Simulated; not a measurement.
SnSe2, response to strain

Take SnSe2 in the CdI2 type structure (space group P-3m1, No. 164; a = 3.794 Å, c = 5.742 Å; layered, stacked along the Cartesian z axis) as the base. Axes: x lies along a and z along c of the hexagonal cell.

Strains are applied to the cell and any free atomic positions relax; under biaxial strain the out-of-plane vector relaxes too; under stress the whole cell relaxes.

Method: PBEsol-D3(BJ), no spin-orbit coupling, earlier PAW set.

Question: At this level of theory, only one of these has a band gap above 0.05 eV. Which?
A. uniaxial stress, 1 GPa tension along x
B. uniaxial strain ε_xx = −1.13 %
C. biaxial strain −4.57 %, plane normal [001], relaxed out of plane
D. isotropic strain −2.36 %

Answer: C, biaxial strain −4.57 %, plane normal [001], relaxed out of plane. Computed: isotropic strain −2.36 %: zero; uniaxial strain ε_xx = −1.13 %: zero; uniaxial stress, 1 GPa tension along x: zero; biaxial strain −4.57 %, plane normal [001], relaxed out of plane: 0.13 eV

A case with no gap was solved on a k-mesh chosen for an insulator, which is coarse for it. Beyond what the load breaks, stability against distortions was not tested. The final runs are not spin-polarised. Gaps under 0.05 eV, about the width of the smearing, are given as zero. Real SnSe2 is a semiconductor with a clear gap, which this level underestimates, so the zeros here don't show that the strained material is a metal.
